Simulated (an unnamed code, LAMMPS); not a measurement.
## Crystalline C (diamond), 1000 atoms, one frame of classical dynamics at 1200 K, cell scaled from the potential's lattice parameter to the PBE one and held

Cell 17.86 × 17.86 × 17.86 Å, C1000, 1000 atoms. Prepared with LAMMPS with Erhart-Albe potential (SiC_Erhart-Albe.tersoff): 30 ps at 1200 K at fixed volume, last frame. 

Reference forces: PBE, support functions at accuracy medium on the grid of 420 eV in the unnamed code, root mean square 1.810 eV/Å, roughly 3 core-hours. Code of the cheap level: LAMMPS.

```csv
level,"force error, rms (eV/Å)",slope of its forces against PBE's
"classical potential, Erhart-Albe potential (SiC_Erhart-Albe.tersoff)",…,1.47
```

Task: Some entries are withheld; supply them.

Result: 
- classical potential, Erhart-Albe potential (SiC_Erhart-Albe.tersoff), force error, rms (eV/Å): 0.918
